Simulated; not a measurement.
The parent structure is BaS in the rock salt structure (space group Fm-3m, No. 225; a = 6.331 Å). Axes: x, y, z lie along the cube axes.

Method: DFT with PBEsol, PAW potentials and a 420 eV plane-wave cutoff, no spin-orbit coupling.

Strains are applied to the cell and any free atomic positions relax.

One change was made to it. Results:

```json
[
 {"quantity": "energy relative to the base (free energy F)", "base": "0 meV/atom", "after": "+8.1 meV/atom"},
 {"quantity": "valence-band top at Γ (three highest levels, from the VBM)", "base": "0.00, 0.00, 0.00 eV", "after": "0.00, 0.00, -0.09 eV"},
 {"quantity": "pressure (mean of the normal stresses, compression positive)", "base": "0.01 GPa", "after": "-1.18 GPa"},
 {"quantity": "band gap", "base": "2.04 eV", "after": "2.05 eV"}
]
```

Which change produced these results?
A) uniaxial strain ε_zz = +2.50 %
B) uniaxial strain ε_zz = +3.00 %
C) uniaxial strain ε_zz = +1.50 %

B, uniaxial strain ε_zz = +3.00 %. For comparison, the energy relative to the base in the other runs: uniaxial strain ε_zz = +1.50 % gives +2.1 meV/atom; uniaxial strain ε_zz = +2.50 % gives +5.7 meV/atom.

No phonon test of stability was made.
